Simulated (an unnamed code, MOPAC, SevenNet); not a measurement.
Equilibrium volume per atom of TeO2 (Pbca, No. 61): levels of theory against measurement

Reference value: 15.36 Å³/atom (measured, temperature not stated, not corrected to a static lattice, from a published cell, pressure not stated; literature value).

Q: What do PM7 semi-empirical Hartree-Fock (MOPAC), SevenNet-l3i5, LDA, PBE, PBE-D4 give, and how far is each from the reference?

A: 
```csv
level (code),value (Å³/atom),difference (%)
PM7 semi-empirical Hartree-Fock (MOPAC),13.31,-13.3
SevenNet-l3i5,16.44,+7.0
LDA (unnamed code),14.30,-6.9
PBE (unnamed code),16.76,+9.1
PBE-D4 (unnamed code),15.22,-0.9
```

The levels aren't ranked against this reference (sources at odds).

The reference isn't brought to a static lattice, while the calculations are for one, so the differences are not the levels' errors alone. A static lattice is as a rule a little smaller than the measured one.  PM7 semi-empirical Hartree-Fock (MOPAC): the method was fitted mainly to molecules. PM7 semi-empirical Hartree-Fock (MOPAC): the run uses a supercell at the zone centre in place of a k mesh. The unnamed code's density-functional and Hartree–Fock values are scalar-relativistic unless marked +SOC, with PAW data made under PBE.

Machine-learned potentials (SevenNet-l3i5) are trained on DFT data: a solid inside that data is no test of them.

Differences are worked out from the printed values.

The unnamed code is an electronic-structure program.
